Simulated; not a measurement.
A periodic model of amorphous Si20O46 on hcp Ru (0001): The frame is taken from a snapshot of dynamics held at 300 K (mean kinetic temperature of the stretch 324 K), run with the CHGNet potential and a short-range wall. O atoms were pushed apart under 1.9 Å during the dynamics, to hinder bonds among them. The film was packed at a set density and make-up, and crystal atoms are held in the hot stages. The stretch lasted under a few ps.

```
CELL_PARAMETERS angstrom
      8.16420     0.00000     0.00000
      0.00000     9.42721     0.00000
      0.00000     0.00000    21.21948
ATOMIC_POSITIONS crystal
  Ru 0.16648 0.04980 0.00481
  Ru 0.99735 0.32870 0.01634
  Ru 0.15696 0.58083 0.01536
  Ru 0.00113 0.82161 0.01345
  Ru 0.51240 0.07002 0.01403
  Ru 0.34194 0.32139 0.02370
  Ru 0.50775 0.56633 0.01107
  Ru 0.35674 0.81120 0.01559
  Ru 0.83651 0.06222 0.01131
  Ru 0.67447 0.30752 0.00192
  Ru 0.83008 0.55882 0.01597
  Ru 0.67399 0.80265 0.01023
  Ru 0.99567 0.15299 0.10686
  Ru 0.16418 0.42493 0.11622
  Ru 0.99052 0.67483 0.11649
  Ru 0.17084 0.91545 0.11438
  Ru 0.33712 0.15824 0.11069
  Ru 0.49688 0.41335 0.11284
  Ru 0.33149 0.66487 0.11111
  Ru 0.50128 0.91577 0.11452
  Ru 0.65352 0.16691 0.10884
  Ru 0.82301 0.40353 0.11603
  Ru 0.65299 0.66310 0.11961
  Ru 0.81420 0.91832 0.11545
  Ru 0.14199 0.08335 0.21695
  Ru 0.00138 0.32745 0.21009
  Ru 0.17820 0.59932 0.21748
  Ru 0.00080 0.83399 0.21977
  Ru 0.47954 0.09010 0.22293
  Ru 0.32835 0.34038 0.21834
  Ru 0.50123 0.59210 0.21859
  Ru 0.32188 0.85070 0.22235
  Ru 0.82540 0.09272 0.20962
  Ru 0.67548 0.34493 0.22514
  Ru 0.83044 0.58796 0.22199
  Ru 0.65937 0.82921 0.21744
  Ru 0.01010 0.19017 0.32331
  Ru 0.14565 0.43674 0.31131
  Ru 0.98914 0.69270 0.32338
  Ru 0.16698 0.92791 0.32376
  Ru 0.32748 0.17464 0.32230
  Ru 0.49620 0.43527 0.31733
  Ru 0.31988 0.69227 0.32097
  Ru 0.49775 0.93779 0.31713
  Ru 0.66926 0.17405 0.31951
  Ru 0.82729 0.44744 0.31981
  Ru 0.65341 0.69641 0.32627
  Ru 0.82612 0.94512 0.31734
  Si 0.64228 0.76770 0.58382
  Si 0.34443 0.03710 0.86363
  Si 0.32553 0.13851 0.58875
  Si 0.36045 0.42334 0.66265
  Si 0.67918 0.19145 0.56204
  Si 0.77336 0.00098 0.67097
  Si 0.14937 0.89602 0.66239
  Si 0.84918 0.82099 0.47072
  Si 0.14758 0.04482 0.46774
  Si 0.14336 0.69936 0.77297
  Si 0.26287 0.67337 0.58121
  Si 0.72201 0.46963 0.62446
  Si 0.06073 0.54889 0.47118
  Si 0.99168 0.90088 0.86315
  Si 0.68933 0.38294 0.85360
  Si 0.68733 0.06703 0.81289
  Si 0.20493 0.28237 0.78589
  Si 0.90550 0.28499 0.46221
  Si 0.32487 0.51736 0.86686
  Si 0.92374 0.43116 0.74323
  O  0.00803 0.14947 0.95345
  O  0.78159 0.16849 0.49575
  O  0.62299 0.22067 0.83397
  O  0.28701 0.65105 0.81978
  O  0.29557 0.55487 0.93936
  O  0.22423 0.79795 0.72041
  O  0.71117 0.84911 0.51998
  O  0.05013 0.18430 0.43307
  O  0.00953 0.40071 0.50313
  O  0.05626 0.56036 0.74026
  O  0.66698 0.87094 0.64466
  O  0.69390 0.05583 0.73818
  O  0.66452 0.36526 0.56635
  O  0.48082 0.26318 0.37960
  O  0.75726 0.62712 0.59646
  O  0.32013 0.30056 0.61096
  O  0.27553 0.12778 0.80145
  O  0.22001 0.37786 0.84676
  O  0.00813 0.92260 0.47486
  O  0.77560 0.14112 0.62627
  O  0.99586 0.77277 0.81117
  O  0.52787 0.97035 0.84548
  O  0.32526 0.34478 0.72890
  O  0.55344 0.46654 0.66567
  O  0.14331 0.52736 0.40094
  O  0.01586 0.28156 0.76297
  O  0.96810 0.95971 0.68013
  O  0.27521 0.02540 0.64649
  O  0.87136 0.03033 0.84218
  O  0.52541 0.48078 0.85877
  O  0.89881 0.82572 0.92162
  O  0.19386 0.62299 0.51476
  O  0.25415 0.55480 0.63650
  O  0.50804 0.11564 0.55956
  O  0.35729 0.12187 0.93053
  O  0.86044 0.42021 0.67147
  O  0.14005 0.79780 0.60139
  O  0.75896 0.84818 0.40055
  O  0.77203 0.45638 0.79227
  O  0.79206 0.37563 0.91544
  O  0.29034 0.01321 0.41675
  O  0.45229 0.72891 0.57247
  O  0.89250 0.65275 0.47510
  O  0.81878 0.36380 0.40963
  O  0.18309 0.10723 0.53385
  O  0.19393 0.92080 0.86987
```

These are PBE, scalar-relativistic without spin-orbit coupling (plane waves to 420 eV, PAW) values and carry that method's errors. Sampling: a 2×2×1 Γ-centred mesh; Fermi-Dirac width 0.1 eV; no spin polarisation.

Question: What static pressure (without the ions' kinetic part) does the frame have on this sampling and cutoff?

Answer: -0.95 GPa

Question: What forces act on the atoms?

Answer: 
```
atom     Fx     Fy     Fz
----  -----  -----  -----
Ru1    1.90   1.25   0.60
Ru2    0.68  -0.30  -0.49
Ru3    0.10  -0.47   1.02
Ru4   -0.61  -0.61   0.37
Ru5   -1.18  -0.22  -0.68
Ru6   -0.68   0.31  -1.98
Ru7   -0.73   0.18   0.63
Ru8   -0.99   1.29   0.07
Ru9   -1.07   1.05  -0.12
Ru10  -0.05   1.50   0.84
Ru11   0.11   0.40   0.81
Ru12  -0.05   1.58   0.87
Ru13   0.35   0.31   1.18
Ru14  -0.48  -0.51  -0.74
Ru15   0.32  -1.23  -0.20
Ru16  -0.37  -0.62  -0.81
Ru17  -1.25  -0.57   1.20
Ru18   1.02   0.20   1.15
Ru19   0.02  -0.27   0.61
Ru20  -0.54  -0.54  -0.26
Ru21   1.01  -0.49   0.64
Ru22   0.17   0.96  -0.76
Ru23   1.44  -0.67  -1.45
Ru24   1.81  -0.99  -0.34
Ru25   1.39   0.41  -0.07
Ru26  -0.71   0.74   1.45
Ru27  -1.60  -0.10  -0.09
Ru28  -0.77   1.29   0.49
Ru29   1.66   0.76  -1.31
Ru30   0.31  -0.47   0.48
Ru31  -1.01  -0.13   0.68
Ru32   0.64  -0.87   0.20
Ru33  -0.08   0.37   1.03
Ru34  -0.93  -0.17  -0.90
Ru35  -0.13   1.01  -0.63
Ru36   0.27   1.47   0.91
Ru37  -0.50  -0.74  -1.28
Ru38   1.07   0.36   0.65
Ru39   0.81  -1.04  -1.28
Ru40  -0.08   0.76  -0.52
Ru41  -0.46   0.82   0.17
Ru42  -0.05  -0.70   0.40
Ru43   0.45  -1.18  -0.82
Ru44  -0.33  -1.26  -0.11
Ru45  -1.04   1.07   0.36
Ru46  -0.25  -1.98   0.39
Ru47   0.59  -0.50  -0.85
Ru48   0.07  -1.20  -0.75
Si49   0.62  -0.26  -0.30
Si50   0.29  -0.13  -1.49
Si51  -1.43  -0.90   0.37
Si52   0.87  -0.93   0.07
Si53   2.10   1.39  -0.30
Si54   1.20   0.84   1.31
Si55  -0.30   1.11   1.40
Si56   1.17  -0.51  -2.56
Si57  -1.33   0.09  -3.35
Si58  -1.22  -0.98   0.18
Si59   0.83  -0.43   0.19
Si60  -2.18   0.12  -0.55
Si61  -1.10   0.81  -0.69
Si62   0.25  -1.02  -0.41
Si63  -2.39  -0.35  -2.05
Si64  -0.87  -1.02   1.84
Si65   1.21  -0.48  -2.08
Si66   0.91  -1.89   2.16
Si67   2.54  -0.42  -1.75
Si68  -0.08   0.28   0.57
O69   -0.54   0.27   0.74
O70    0.05   0.22   1.05
O71    0.72   1.44   0.20
O72    0.69  -0.86   0.81
O73    0.46   0.17   0.39
O74    0.03   1.42  -1.13
O75   -1.74   0.30   2.57
O76    0.34  -0.86  -1.04
O77   -0.33  -0.57   1.04
O78   -0.06  -0.06   0.48
O79   -0.45  -0.28  -0.32
O80    0.27  -0.77  -1.48
O81    0.95  -0.20   0.06
O82    0.76   0.26  -0.58
O83   -0.36   0.36   0.02
O84   -0.23  -0.39  -0.45
O85    0.30  -0.60   0.77
O86   -0.09   1.34   1.62
O87    0.16  -0.46   0.21
O88   -0.32  -0.30  -0.87
O89   -0.77   0.43  -0.47
O90    0.36   0.34  -0.56
O91   -0.83   0.43   0.81
O92   -0.74   0.51   0.44
O93   -0.34   0.49   0.02
O94   -0.44   0.29  -0.41
O95   -0.06  -0.44  -0.03
O96    0.74   0.95  -0.60
O97   -0.60   0.20  -0.59
O98   -1.88   0.52   0.70
O99    0.30  -0.13   1.97
O100   1.14  -0.01  -0.09
O101   0.00   0.23  -0.02
O102  -1.83  -1.34  -0.22
O103  -0.10  -0.08   1.16
O104   0.86  -0.53  -0.10
O105  -0.54   0.12  -0.58
O106  -0.04  -0.35  -0.08
O107   1.39   0.07  -0.75
O108   0.89   0.03   2.64
O109  -0.21  -0.76  -0.72
O110  -0.42   0.00   0.06
O111   1.40  -0.55  -0.69
O112  -2.08   2.15  -3.18
O113   2.02   0.90   3.16
O114  -0.23   0.51   0.68
```
(forces in eV/Å)
